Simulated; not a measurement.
```yaml
crystal:
  lattice:
    - [3.54132, 0.00000, 0.00000]
    - [-1.77066, 3.06688, 0.00000]
    - [0.00000, 0.00000, 42.70000]
  atoms:
    - { symbol: S, position: [0.66667, 0.33333, 0.24758] }
    - { symbol: Pt, position: [0.00000, 0.00000, 0.27693] }
    - { symbol: S, position: [0.33333, 0.66667, 0.30548] }
    - { symbol: S, position: [0.66667, 0.33333, 0.35991] }
    - { symbol: Pt, position: [0.00000, 0.00000, 0.38873] }
    - { symbol: S, position: [0.33333, 0.66667, 0.41751] }
    - { symbol: S, position: [0.66667, 0.33333, 0.47121] }
    - { symbol: Pt, position: [0.00000, 0.00000, 0.50000] }
    - { symbol: S, position: [0.33333, 0.66667, 0.52879] }
    - { symbol: S, position: [0.66667, 0.33333, 0.58249] }
    - { symbol: Pt, position: [0.00000, 0.00000, 0.61127] }
    - { symbol: S, position: [0.33333, 0.66667, 0.64009] }
    - { symbol: S, position: [0.66667, 0.33333, 0.69452] }
    - { symbol: Pt, position: [0.00000, 0.00000, 0.72307] }
    - { symbol: S, position: [0.33333, 0.66667, 0.75242] }
```

These are PBE+D3(BJ) (plane waves to 420 eV, PAW) values and carry that method's errors. No spin–orbit coupling; PBE gaps are too small against experiment. Its k-point mesh 9×9×1, Fermi–Dirac width 0.01 eV. A dipole correction is on.

### Question
Name the layers and their stacking, and give its gap.

### Answer
5 layers of PtS2, started at parallel, no shift (PtS2 octahedral (1T); facing atoms over hollows or bridges).
step of the vacuum level across the stack: zero, since the stack has inversion symmetry
bonding between the layers: van der Waals with a partly covalent share between facing S atoms, in line with the short spacing; each sheet keeps its 1T form
PBE gap over the mesh and listed points off it: 0.47 eV, indirect (lowest direct gap 0.94 eV)
valence and conduction edges under the vacuum level of the lower face: 5.26 and 4.79 eV
